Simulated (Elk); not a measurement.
How far to go with shifted k-point meshes: Hf (P-3m1, 2 atoms in the cell)

```
Hf
1.0
    1.60298    -2.77643     0.00000
    1.60298     2.77643     0.00000
    0.00000     0.00000     5.07525
Hf
2
Direct
  0.33333   0.66667   0.25985
  0.66667   0.33333   0.75000
```

Level of theory: Elk with PBE, all-electron FP-LAPW, Elk's shipped species files, default APW+lo basis.

Base settings: xctype = 20; swidth = 0.00367493 Ha; ngridk = 7 7 4; rmtscf = 0.99; maxscl = 100.

In this ladder: vkloff = 0.5 0.5 0.5.

Only quantities that move along the ladder and can be compared are tabulated.

The starting cell has typed, rounded lattice constants, without a prior relaxation at this level. Its lattice was rescaled by up to half a per cent. One atom was moved a little off its site on purpose. Values depend on the basis (sphere radii, cutoffs, local orbitals), which need not be converged.

```csv
ngridk,free energy less the last step's (meV/atom)
2 2 1,589.08
2 2 2,218.69
3 3 2,-33.63
4 4 2,-55.82
4 4 3,-7.15
5 5 3,-2.54
6 6 3,-6.71
6 6 4,-3.10
7 7 4,4.73
8 8 4,3.99
8 8 5,0.51
9 9 5,-0.47
10 10 6,-0.47
11 11 6,0.45
12 12 7,-0.13
15 15 9,0.26
19 19 10,0.00
```

Coarsest ngridk that holds the free energy within 1 meV/atom of the last step, with all finer ones: 8 8 5; the step before is off by 4.0 meV/atom.
